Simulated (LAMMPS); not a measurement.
Melts of Al (fcc) cooled to 300 K at several rates.

Level of theory: classical MD, pair style eam/alloy, file AlCu.eam.alloy, run in LAMMPS.

| cooling rate (K/s) | state | density | coordination number | rough cost |
|---|---|---|---|---|
| 3e+12 | crystallised | 2.58 g/cm³ (one sample) | 12.4 (counted to 3.62 Å) | 19 core-minutes |
| 1e+13 | partly crystallised | 2.56 g/cm³ (one sample) | 12.9 (counted to 3.74 Å) | 8 core-minutes |
| 1e+14 | partly crystallised | 2.55 g/cm³ (one sample) | 13.0 (counted to 3.78 Å) | 4 core-minutes |

Costs are rough and include melting and analysis.

Caution: the cell keeps the atom count and shape of the starting crystal, which eases freezing.
